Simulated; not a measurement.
System: antifluorite Rb₂S. Method: G0W0@HSE06 (plane waves, hard PAW, contour deformation).

The cell has the measured lattice parameters. Conventional cell: a = 7.6498 Å, b = 7.6498 Å, c = 7.6498 Å, α = 90.00°, β = 90.00°, γ = 90.00°.

The quasiparticle gap at Γ at a fixed k mesh 2×2×2:

```csv
response cutoff,value (eV)
"150 eV, 858 empty bands",4.549
"200 eV, 1320 empty bands",4.581
"250 eV, 1845 empty bands",4.597
"300 eV, 2426 empty bands",4.607
```

Taking the value to converge with the response cutoff E as E^(−3/2), extrapolate from the last two rows.

With y = y∞ + c/w and weights w = 3953 and 5196 for the last two rows, y∞ = (w2 y2 − w1 y1)/(w2 − w1) = (5196 × 4.607 − 3953 × 4.597)/1243 = 4.639 eV, which lies 0.032 beyond the last row. Successive pairs of rows give 4.640, 4.637, 4.639. The limit also hangs on the law assumed, so its last digits aren't firm.

The other settings are not extrapolated, so this is the limit in one setting alone.

The smallest gap on this mesh is indirect, from the valence band top at X to the conduction band bottom at Γ: 4.16 eV at the 300 eV response cutoff.

Spin–orbit coupling is not included.

Note: GW on a hybrid start was not checked against another program.
